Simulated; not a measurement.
Results of rVV10 (PAW) for cubic perovskite RbMnF3.

Numerical settings: plane-wave cutoff 520 eV, 8×8×8 k mesh, Fermi–Dirac smearing 0.01 eV, spin-polarised start, scalar-relativistic PAW data made under PBE.

Computed points:

```
V (Å³/atom)  E − E_lowest (meV/atom)  P (GPa)
-----------  -----------------------  -------
14.583                         13.58     4.96
14.893                          5.80     3.11
15.203                          1.39     1.47
15.514                          0.00     0.00
15.824                          1.30    -1.31
16.134                          5.02    -2.48
16.444                         10.86    -3.53
```

### Question
Fit the third-order Birch–Murnaghan equation and give B0 and B′.

### Answer
V0 = 15.513 Å³/atom, B0 = 69.4 GPa, B′ = 4.7 (fit to the energies at full precision).

Measured, for comparison: equilibrium volume per atom 15.24 Å³/atom (room temperature, not corrected to a static lattice; as tabulated in Dubrovin et al. (2021), arXiv:2110.13026). Computed (rounded) less measured: equilibrium volume per atom +1.8 %.

Note: the five-atom cell was run ferromagnetic (5 μB per formula unit), whereas real RbMnF3 orders as a G-type antiferromagnet at low temperature; the relaxation could not lower the start's symmetry, so the cell can be a saddle point above a distorted one.

Computed values are for the static lattice.

The result took roughly 4 core-minutes.

The program is a quantum-chemistry and plane-wave code.
